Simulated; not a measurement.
Take ZnTe in the zinc blende structure (space group F-43m, No. 216; a = 6.066 Å) as the base.

The other end (x = 1) is CdTe in the zinc blende structure (space group F-43m, No. 216): 34.16 Å³/atom, gap 0.65 eV.

The values are results of PBEsol, PAW, 420 eV (no spin-orbit coupling), not measurements.

Base values:

- Volume per atom: 27.90 Å³
- Electron mass: 0.083 mₑ (at Γ)

Now apply this change: Cd replaces 33.3 % of the Zn, ordered in a cell of 6 atoms (starting symmetry I-4m2) and fully relaxed.

Tabulated Pauling electronegativity and covalent radius: Zn 1.65, 1.22 Å; Cd 1.69, 1.44 Å.

Starting cell:

```
Zn2CdTe3
1.0
    0.00000    -3.10666    -3.10666
    0.00000    -3.10666     3.10666
   -9.31999     3.10666     0.00000
Te Zn Cd
3 2 1
Direct
  0.25000   0.75000   0.50000
  0.58333   0.08333   0.16667
  0.91667   0.41667   0.83333
  0.00000   0.00000   0.00000
  0.33333   0.33333   0.66667
  0.66667   0.66667   0.33333
```

Q: What happens to the mean first-shell distances, volume per atom and electron mass?

A: The mean first-shell distances is Zn–Te 2.640 Å (end compound 2.627 Å), Cd–Te 2.788 Å (end compound 2.810 Å); the volume per atom goes up by 1.987 Å³, from 27.90 Å³ to 29.88 Å³; the electron mass changes from 0.083 mₑ (at Γ) to 0.077 mₑ along c, 0.071 mₑ across (at Γ).

These are small ordered cells, not random alloys; other orderings at the same x differ. With Te present, leaving out spin-orbit coupling can change the band edges. Effective masses come from finite differences of ±0.01 Å⁻¹. No phonon test of stability was made.
